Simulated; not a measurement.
Seebeck coefficient (μV/K, mean over directions) of n-type KNbO₃ (Amm2) against carrier density, PBEsol with spin-orbit coupling, rigid bands. Computed gap 1.95 eV; densities at which minority carriers matter at this gap, or further valleys turn the trend, are left out. Conductivity mass 0.54 mₑ (harmonic mean over directions), N_c = 1.1e19 cm⁻³ at 300 K.

| electron density | 300 K | 500 K |
|---|---|---|
| 1e16 cm⁻³ | -815 | -913 |
| 1e17 cm⁻³ | -617 | -715 |
| 1e18 cm⁻³ | -419 | -517 |
| 3e18 cm⁻³ | -327 | -423 |
| 1e19 cm⁻³ | -230 | -324 |
| 3e19 cm⁻³ | … | -242 |
| 1e20 cm⁻³ | -98 | -173 |
| 3e20 cm⁻³ | -84 | -138 |
| 1e21 cm⁻³ | … | … |

Q: Complete the blanks.

A: 
- 3e19 cm⁻³, 300 K: -153
- 1e21 cm⁻³, 300 K: -65
- 1e21 cm⁻³, 500 K: -98

Rigid bands with a gap fixed in temperature, one relaxation time for all states, no polarons or phonon drag, and whether or not such doping can be reached.

Formula and space group known from diffraction (Crystallography Open Database), not checked to be the room-temperature form: KNbO3 (Amm2).
